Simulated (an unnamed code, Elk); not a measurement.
An unnamed-code input for a self-consistent single point of KCaCl3 (P1, 5 atoms in the cell) (DFT, PBEsol, plane waves, PAW files made with PBE):

Unnamed-code input:
```yaml
crystal:
  lattice:
    - [3.82286500, -3.82431500, 0.00000000]
    - [3.82286500, 3.82431500, 0.00000000]
    - [-0.00052800, 0.00000000, 5.40652000]
  atoms:
    - { symbol: K, position: [0.99352700, 0.99555300, 1.00241300] }
    - { symbol: Ca, position: [0.49934800, 0.50671700, 0.49332800] }
    - { symbol: Cl, position: [0.49793100, 0.99196000, 0.48888100] }
    - { symbol: Cl, position: [0.99077000, 0.49426600, 0.47747500] }
    - { symbol: Cl, position: [0.51659400, 0.50967500, 0.97379400] }
kpoints:
  mp_grid: { grid: [3, 3, 3] }
hamiltonian:
  xc: pbesol
  pseudopotentials: { paw: { folder: ./paw }, kind: paw }
scf:
  occupations: { method: fixed }
output:
  forces: true
  eigenvalues: true
  stress: true
```

### Question
Give the Elk input for the same structure, mesh, smearing and functional.

### Answer
This is the input that was run; spellings and numerical settings could be chosen otherwise.

```
tasks
  0

xctype
  22

tforce
  .true.

rgkmax
  8.0

gmaxvr
  18.0

lmaxapw
  10

lmaxo
  8

nxlo
  2

lorbcnd
  .true.

lradstp
  2

nrmtscf
  2.0

lmaxi
  4

stype
  0

swidth
  0.0001

avec
    7.2241678614   -7.2269079643    0.0000000000
    7.2241678614    7.2269079643    0.0000000000
   -0.0009977754    0.0000000000   10.2168420873

atoms
  3   : nspecies
  'K.in'   : spfname
  1   : natoms; atposl, bfcmt below
  0.9935270000  0.9955530000  1.0024130000    0.0 0.0 0.0
  'Ca.in'   : spfname
  1   : natoms; atposl, bfcmt below
  0.4993480000  0.5067170000  0.4933280000    0.0 0.0 0.0
  'Cl.in'   : spfname
  3   : natoms; atposl, bfcmt below
  0.4979310000  0.9919600000  0.4888810000    0.0 0.0 0.0
  0.9907700000  0.4942660000  0.4774750000    0.0 0.0 0.0
  0.5165940000  0.5096750000  0.9737940000    0.0 0.0 0.0

ngridk
  3 3 3
```

Basis, cutoffs, solver keys and any potentials are the target program's own. This input uses DFT, PBEsol, all-electron FP-LAPW, Elk's shipped species files, APW+lo basis with extra local orbitals.

The starting cell comes from a database of computed structures (which also holds hypothetical and non-ambient phases and stackings), without a prior relaxation at this level. For this run, on top of that: atoms moved at random.
